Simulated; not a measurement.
## Input and output of a self-consistent single point for LaAu (Cmcm, 4 atoms in the cell) (unnamed code)

Level of theory: PBEsol, PAW files made with PBE (plane waves; the unnamed code).

The input file:

Unnamed-code input:
```yaml
# LaAu
crystal:
  lattice:
    - [1.972579, -5.711524, 0.000000]
    - [1.972579, 5.711524, 0.000000]
    - [0.000000, 0.000000, 4.735825]
  atoms:
    - { symbol: La, position: [0.864980, 0.135020, 0.750000] }
    - { symbol: La, position: [0.135020, 0.864980, 0.250000] }
    - { symbol: Au, position: [0.587000, 0.413000, 0.750000] }
    - { symbol: Au, position: [0.413000, 0.587000, 0.250000] }
kpoints:
  mp_grid:
    grid: [6, 6, 5]
hamiltonian:
  xc: pbesol
  pseudopotentials:
    paw: { folder: ./paw }
    kind: paw
scf:
  occupations:
    method: fermi_dirac
    width: 0.0073 Ry
output:
  forces: true
  eigenvalues: true
  stress: true
```

Output (repeated stretches shortened):

```
WARN basis.ecutwfc = 420 eV, the default
Pseudopotentials: kind: paw
Pseudopotential: La, paw, valence charge 11
Pseudopotential: Au, paw, valence charge 19
Crystal: 4 atoms, lattice volume = 106.712 Å³
Basis set: ecut = 420 eV, 2083 PW (Γ), exchange–correlation on 90×90×64 points (8 copies of the dense FFT grid, shifted against one another)
Bands: 36, of which v1, the nominal top of the filled ones, is band 30 counted from 1 (29 counted from 0)
Symmetry: 8 space group operations
Space group: Cmcm (ITA 63), of the structure as read, at distance tolerance 4.7e-5 Å
k-points: 39 of 180
PAW frozen core: La, regenerated for the run's functional, and the local potential with it
PAW frozen core: Au, regenerated for the run's functional, and the local potential with it
Initial density: superposition of atomic densities (chi_scale 0.1, normalization cell, long waves kept (reshape's long-wave potential 0.01 eV rms))
Initial wavefunctions: pseudopotential atomic-orbital guess
Eigensolver: davidson
Functional: x = pbesol(κ = 0.804, μ = 0.12345679012345678), c = pbesol(β = 0.046)
SCF iter   1: F=—  HF=-38372.493828 eV  |F-HF|=—  |Δ(HF+E_count)|=         —  Δρ=5.35e-1  dr2=6.28e2  ethr=3.10e-3  ⟨swp⟩=5.4  Hψ=17344  notcnv=0  defer=21
all-band conjugate gradients solve this SCF's bands
automatic band count: the SCF goes on with 42 bands, as 36 were too few: the levels above may hold too much charge
automatic band count: the SCF goes on with 54 bands, as 42 were too few: the levels above may hold too much charge
preconditioner: auto → Kerker (q_TF=auto, 2.479 Å⁻¹)
SCF iter   2: F=—  HF=-38354.671398 eV  |F-HF|=—  |Δ(HF+E_count)|=    1.78e1  Δρ=2.86e-1  dr2=1.68e2  ethr=3.10e-3  ⟨swp⟩=3.0  Hψ=4802  notcnv=0  defer=67
SCF iter   3: F=—  HF=-38347.620632 eV  |F-HF|=—  |Δ(HF+E_count)|=    7.05e0  Δρ=1.57e-1  dr2=4.24e1  ethr=3.10e-3  ⟨swp⟩=3.7  Hψ=4222  notcnv=0  defer=67
SCF iter   4: F=—  HF=-38345.573437 eV  |F-HF|=—  |Δ(HF+E_count)|=    2.05e0  Δρ=8.65e-2  dr2=1.34e1  ethr=3.10e-3  ⟨swp⟩=2.8  Hψ=2903  notcnv=0  defer=65
SCF iter   5: F=—  HF=-38344.319259 eV  |F-HF|=—  |Δ(HF+E_count)|=    1.25e0  Δρ=3.44e-2  dr2=2.26e0  ethr=3.10e-3  ⟨swp⟩=2.8  Hψ=3210  notcnv=0  defer=65
SCF iter   6: F=—  HF=-38344.171495 eV  |F-HF|=—  |Δ(HF+E_count)|=   1.48e-1  Δρ=2.75e-2  dr2=1.42e0  ethr=3.10e-3  ⟨swp⟩=2.6  Hψ=2668  notcnv=0  defer=53
SCF iter   7: F=—  HF=-38343.973815 eV  |F-HF|=—  |Δ(HF+E_count)|=   1.98e-1  Δρ=1.77e-2  dr2=4.71e-1  ethr=2.36e-3  ⟨swp⟩=2.1  Hψ=2567  notcnv=0  defer=53
SCF iter   8: F=—  HF=-38343.896422 eV  |F-HF|=—  |Δ(HF+E_count)|=   7.74e-2  Δρ=1.19e-2  dr2=1.71e-1  ethr=7.85e-4  ⟨swp⟩=2.1  Hψ=3166  notcnv=0  defer=57
SCF iter   9: F=—  HF=-38343.841908 eV  |F-HF|=—  |Δ(HF+E_count)|=   5.45e-2  Δρ=4.88e-3  dr2=2.48e-2  ethr=2.86e-4  ⟨swp⟩=2.3  Hψ=3368  notcnv=0  defer=57
SCF iter  10: F=—  HF=-38343.830259 eV  |F-HF|=—  |Δ(HF+E_count)|=   1.16e-2  Δρ=7.80e-4  dr2=7.07e-4  ethr=4.13e-5  ⟨swp⟩=2.0  Hψ=3784  notcnv=0  defer=57
SCF iter  11: F=—  HF=-38343.829939 eV  |F-HF|=—  |Δ(HF+E_count)|=   3.21e-4  Δρ=1.51e-4  dr2=2.28e-5  ethr=1.18e-6  ⟨swp⟩=2.2  Hψ=2891  notcnv=0  defer=57
SCF iter  12: F=—  HF=-38343.829914 eV  |F-HF|=—  |Δ(HF+E_count)|=   2.48e-5  Δρ=9.35e-5  dr2=1.21e-5  ethr=3.80e-8  ⟨swp⟩=2.0  Hψ=2954  notcnv=0  defer=57
SCF iter  13: F=—  HF=-38343.829909 eV  |F-HF|=—  |Δ(HF+E_count)|=   4.40e-6  Δρ=7.73e-6  dr2=1.70e-7  ethr=2.01e-8  ⟨swp⟩=2.0  Hψ=2916  notcnv=0  defer=57
SCF iter  14: F=-38343.829909 eV  HF=-38343.829909 eV  |F-HF|=8.83e-9  |Δ(HF+E_count)|=   2.04e-8  Δρ=2.91e-6  dr2=1.03e-8  ethr=1.67e-10  ⟨swp⟩=11.9  Hψ=9050  notcnv=0
SCF 1 converged in 14 iterations: F = -38343.829909 eV  dr2 = 1.03e-8
SCF converged after 14 iterations
Free energy (F): -38343.829909 eV
Harris-Foulkes:  -38343.829909 eV  (|F-HF|=8.83e-9)
Internal energy: -38343.734415 eV  (E = F + TS)
E sigma→0 (E₀):  -38343.782162 eV
Entropy (-TS):   -0.095494 eV (-23.873 meV/atom)
Fermi energy:    14.321186 eV
--- Per-component energies (eV) ---
  E_band       = -704.752046
  E_kinetic    = 1527.825105
  E_local      = -5862.707942  (includes V_loc(G=0)·N_el)
  E_nonlocal   = 375.194963
  E_hartree    = 2506.152155
  E_xc         = -713.711313
  E_vxc        = -813.809589  (∫ρ·V_xc dr)
  E_paw        = -29836.203776  (= ΣΔE_a)
  E_vpaw       = -943.561844  (= ΣTr[D̂ρ^β])
  E_aug_tail   = 0.003171  (compensation charges beyond the density's cutoff)
  E_ewald      = -6341.243905
  E_core_change = 0.957126  (= ΣΔE_core)
  E_smearing   = -0.095494  (= −TS)
  E_closure    = 0.000000  (closes the sum)
  Σ components = -38343.829909   (vs F -38343.829909, Δ=0.00e0)
--- Forces (eV/Å), atoms counted from 1 ---
  atom   1  La     0.00000000     0.07619090     0.00000000
  atom   2  La     0.00000000    -0.07619090     0.00000000
  atom   3  Au     0.00000000     0.05767453     0.00000000
  atom   4  Au     0.00000000    -0.05767453    -0.00000000
  max |Σ_I F_I| component: 6.94e-18 eV/Å
--- Stress (GPa, compression-positive) ---
        0.027015      -0.000000       0.000000
       -0.000000      -0.165001       0.000000
        0.000000       0.000000       0.030306
  P = ⅓ Tr σ = -0.0359 GPa (-0.359 kbar)
  The stress holds the Pulay correction. Without it, at fixed plane waves, as pw.x and ABINIT print it: P = -0.0552 GPa
--- Band table (eV; the first three rows and the last of 39) ---
  k-point 0: bands = ["-92.0600", "-92.0588", "-43.3537", "-43.3297", "-43.3264", "-43.3256", "-43.3223", "-43.3042", "-18.5732", "-18.4727", "-2.6077", "-2.4281", "-2.0719", "-2.0405", "-1.9957", "-1.9650", "7.6787", "8.6470", "8.6752", "8.8268", [...]
  k-point 1: bands = ["-92.0599", "-92.0589", "-43.3524", "-43.3336", "-43.3293", "-43.3260", "-43.3160", "-43.3047", "-18.5614", "-18.4800", "-2.5477", "-2.4490", "-2.1408", "-2.0725", "-2.0265", "-2.0110", "8.0801", "8.5866", "8.8231", "8.9531", [...]
  k-point 2: bands = ["-92.0596", "-92.0592", "-43.3485", "-43.3419", "-43.3283", "-43.3270", "-43.3100", "-43.3064", "-18.5327", "-18.5016", "-2.4475", "-2.3922", "-2.3283", "-2.1879", "-2.0664", "-2.0429", "8.7498", "8.7855", "9.1117", "9.2127", [...]
  k-point 38: bands = ["-92.0596", "-92.0592", "-43.3485", "-43.3420", "-43.3283", "-43.3270", "-43.3100", "-43.3064", "-18.5165", "-18.5146", "-2.7069", "-2.6750", "-2.0771", "-2.0230", "-2.0126", "-2.0052", "8.9197", "8.9357", "9.2472", "9.2705", [...]
```

The run converged in 14 iterations.

The starting cell comes from a database of computed structures (which also holds hypothetical and non-ambient phases and stackings), without a prior relaxation at this level. Its lattice was rescaled by a random factor within 2.5 % of one. Spin-orbit coupling is off. The unnamed code's pressure includes its estimate of the finite-basis (Pulay) stress.
